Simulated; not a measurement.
SiSe2 (Ibam, No. 72, 6 atoms in the cell; start mp-1179443), treated with r²SCAN+rVV10 (plane waves, PAW).

Numerical settings: plane-wave cutoff 560 eV, 8×8×8 k mesh, Fermi–Dirac smearing 0.01 eV, scalar-relativistic PAW data made under PBE.

Cell (relaxed at this level):

```
CELL_PARAMETERS angstrom
     -3.00147     4.78175     2.92479
      3.00147    -4.78175     2.92479
      3.00147     4.78175    -2.92479
ATOMIC_POSITIONS crystal
  Si 0.75000 0.75000 0.00000
  Si 0.25000 0.25000 0.00000
  Se 0.37554 0.71438 0.08992
  Se 0.62446 0.28562 0.91008
  Se 0.12446 0.21438 0.33885
  Se 0.87554 0.78562 0.66115
```

Q: What does this level give for the band gap, smallest direct gap on the k points sampled and direct gap at Γ?

A: 
band gap: 2.02 eV (indirect)
smallest direct gap on the k points sampled: 2.23 eV
direct gap at Γ: 3.57 eV

Spin–orbit coupling is not included.

The computed numbers hold no vibrational or temperature effects.

The result took very roughly 90 core-seconds.

A start named mp-… is a Materials Project structure, which need not be a measured phase.
